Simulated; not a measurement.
**What uniaxial strain ε_zz = +0.82 % does to Pd**

Take Pd in the fcc (Cu type) structure (space group Fm-3m, No. 225; a = 3.9455 Å; relaxed with 0.1 eV smearing) as the base. Axes: x, y, z lie along the cube axes.

Now apply this change: uniaxial strain ε_zz = +0.82 %, all other strain components held at zero; the atoms relax in the strained cell.

Calculations: DFT with PBE, PAW potentials and a 420 eV plane-wave cutoff, no spin-orbit coupling. Γ-centred 29×29×29 mesh, Fermi–Dirac width 0.1 eV.

The volume per atom goes up by 0.13 Å³ to 15.48 Å³ and the space group goes from Fm-3m (No. 225) to I4/mmm (No. 139). The shortest interatomic distance is still 2.790 Å and the energy goes up by 0.6 meV/atom. The pressure (mean of the normal stresses, compression positive) goes from zero to -1.3 GPa and the band gap is still zero. The stress (xx, yy, zz, yz, xz, xy; compression positive) comes out as (-1.2, -1.2, -1.6, 0.0, 0.0, 0.0) GPa.

Cost of the whole job for the changed cell (relaxation, final SCF and bands): roughly 40 core-seconds.

Stability against distortions was not tested. All final runs are without spin polarisation.
